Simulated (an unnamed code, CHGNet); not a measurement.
**LaBr3 (P6₃/m, No. 176), volume per atom**

Reference value: 30.98 Å³/atom (measured, temperature not stated, not corrected to a static lattice, from a published cell, pressure not stated; literature value).

```tsv
level (code)	value (Å³/atom)
CHGNet 0.3.0	32.39
LDA (unnamed code)	(withheld)
PBE (unnamed code)	32.33
PBE-D4 (unnamed code)	30.75
r²SCAN-D4 (unnamed code)	31.30
```

What belongs in the gaps?


- LDA (unnamed code), value (Å³/atom): 29.05

Differences against the reference: CHGNet 0.3.0 +4.6 %, LDA -6.2 %, PBE +4.4 %, PBE-D4 -0.7 %, r²SCAN-D4 +1.0 %.

The levels aren't ranked against this reference (sources at odds).

The reference isn't brought to a static lattice, while the calculations are for one, so the differences are not the levels' errors alone. A static lattice is as a rule a little smaller than the measured one.  Cutoffs and k meshes differ between the levels. The unnamed code's density-functional and Hartree–Fock values are scalar-relativistic unless marked +SOC, with PAW data made under PBE.

Machine-learned potentials (CHGNet 0.3.0) are trained on DFT data: a solid inside that data is no test of them.

Differences are worked out from the printed values.
